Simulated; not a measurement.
Base system: WSe₂ (space group P6_3/mmc, No. 194; a = 3.279 Å, c = 12.786 Å; layered, stacked along the Cartesian z axis). Axes: x lies along a and z along c of the hexagonal cell.

All numbers come from PBE-D3(BJ) (PAW; 420 eV plane waves; no SOC).

One thing is altered: tensor shear ε_xz = +1.67 % (engineering shear γ = 0.0334); the atoms relax in the strained cell.

Problem. Predict the stress tensor and what it implies for the stiffness.

Solution. Stress of the strained cell less that of the base (GPa, compression positive):
```
   0.02    0.00   -0.73
   0.00    0.08    0.00
  -0.73    0.00    0.18
```

Then −Δσ/γ with γ = 2ε = 0.0334 gives secant stiffness values (nonlinear terms included at this strain): C55 ≈ 22 GPa.

Stability against distortions was not tested.
